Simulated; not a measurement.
A working input for NiO (P1, 4 atoms in the cell) (DFT, PBE, plane waves, PAW files):

Input:
```yaml
crystal:
  lattice:
    - [4.180000, 2.090000, 2.090000]
    - [2.090000, 4.180000, 2.090000]
    - [2.090000, 2.090000, 4.180000]
  atoms:
    - { symbol: Ni, position: [-0.014272, 0.003450, 0.001956], spin: 2.0 }
    - { symbol: Ni, position: [0.529444, 0.496364, 0.511349], spin: -2.0 }
    - { symbol: O, position: [0.230199, 0.280607, 0.234988] }
    - { symbol: O, position: [0.754629, 0.719579, 0.751707] }
kpoints:
  mp_grid:
    grid: [8, 8, 8]
hamiltonian:
  xc: pbe
  pseudopotentials:
    paw: { folder: ./paw }
    kind: paw
magnetization:
  spin_polarized: true
scf:
  occupations:
    method: gaussian
    width: 0.01
output:
  forces: true
  eigenvalues: true
  stress: true
```

The run converged in 15 iterations: free energy E − TS (on the zero of these files) -12811.5368 eV; top of the valence band (on the code's own zero) 14.00 eV; gap on the k-point mesh 0.59 eV; pressure 6.49 GPa; largest force (vector length) 2.532 eV/Å; size of the cell's spin moment 0.00 μB. Each of these slips is then made, one at a time:

(1)
```diff
+  max_iter: 40
+  convergence:
+    dr2_threshold: 1.0e-22 eV
```

(2)
```diff
+    - { symbol: Ni, position: [-0.014272, 0.003450, 0.001956], spin: 2.0 }
```

(3)
```diff
-  xc: pbe
+  xc: pbe-sol
```

### Question
Predict the outcome of each change.

### Answer

(1) A threshold far tighter than needed, beside a limit on iterations. The run ended unconverged after 40 iterations.
```
did not converge after 40 iterations: dr2 = 1.29e-15 (threshold 1.00e-22), under the density mixer `msr1`, which `scf.mixing.algorithm: auto` chose by the deck's other keys (type `scf.mixing.algorithm: msr1` to keep it); raise `scf.max_iter`, which need not help a stalled SCF, or adjust the mixing (`scf.mixing`) or, under a smearing, its width (`sc [...]
```

(2) One atom entered twice. The program stopped before any SCF iteration.
```
Error: atoms 0 (Ni) and 4 (Ni) coincide: fractional positions [-0.014272, 0.00345, 0.001956] and [-0.014272, 0.00345, 0.001956] are 0.00e0 Å apart, within the symmetry tolerance 1e-5 (fractional) on every axis — remove the duplicate or separate the sites (indices count the expanded atom list at the failing check: the typed cell's during the `space_ [...]
```

(3) A value that the program does not know. The program stopped before any SCF iteration.
```
Error: YAML parse error: error: line 15 column 7: hamiltonian.xc: unknown variant `pbe-sol`, expected one of `lda`, `lda-pw`, `pw92`, `pbe`, `pbesol`, `rpbe`, `revpbe`, `blyp`, `pbe0`, `revpbe0`, `b3lyp`, `b3lyp5`, `hse06`, `wpbeh`, `hiss`, `lc_wpbe`, `cam_b3lyp`, `hf`, `r2scan`, `r2scanh`, `r2scan0`, `r2scan50`
  --> <input>:15:7
   |
1 [...]
```

The starting cell has typed, rounded lattice constants, without a prior relaxation at this level. Its atoms were displaced at random from the sites of space group no. 225. The magnetic order is the one reached from the typed start; others were not searched systematically. In the base run, with a pressure of about 6 GPa the cell is away from its equilibrium volume at this level. In the base run, forces exceed 1 eV/Å. The program's pressure includes its estimate of the finite-basis (Pulay) stress.

Left out of this page: 4 runs of the series outside the window shown, repeating another row's setting, or not comparable.
